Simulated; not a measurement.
# TeO2 (P2₁2₁2₁, No. 19)

These are PBE0 (PAW) values and carry that method's errors.

Numerical settings: plane-wave cutoff 500 eV, 6×4×4 k mesh (along the axes of the cell as run), gaussian smearing 0.02 eV, scalar-relativistic PAW data made under PBE.

Cell (relaxed with r²SCAN):

```yaml
crystal:
  lattice:
    - [4.43420, 0.00000, 0.00000]
    - [0.00000, 4.88265, 0.00000]
    - [0.00000, 0.00000, 8.78351]
  atoms:
    - { symbol: Te, position: [0.11856, 0.96788, 0.10249] }
    - { symbol: Te, position: [0.61856, 0.53212, 0.89751] }
    - { symbol: Te, position: [0.88144, 0.46788, 0.39751] }
    - { symbol: Te, position: [0.38144, 0.03212, 0.60249] }
    - { symbol: O, position: [0.17103, 0.75363, 0.27544] }
    - { symbol: O, position: [0.67103, 0.74637, 0.72456] }
    - { symbol: O, position: [0.82897, 0.25363, 0.22456] }
    - { symbol: O, position: [0.32897, 0.24637, 0.77544] }
    - { symbol: O, position: [0.72549, 0.85715, 0.03966] }
    - { symbol: O, position: [0.22549, 0.64285, 0.96034] }
    - { symbol: O, position: [0.27451, 0.35715, 0.46034] }
    - { symbol: O, position: [0.77451, 0.14285, 0.53966] }
```

For TeO2 (P2₁2₁2₁, No. 19), the band gap comes out as 5.04 eV (on the SCF k mesh).

Note: cell and atoms aren't relaxed at this level (largest force component 0.40 eV/Å, pressure -1.6 GPa).

Spin–orbit coupling is not included.

Computed values are for the static lattice.
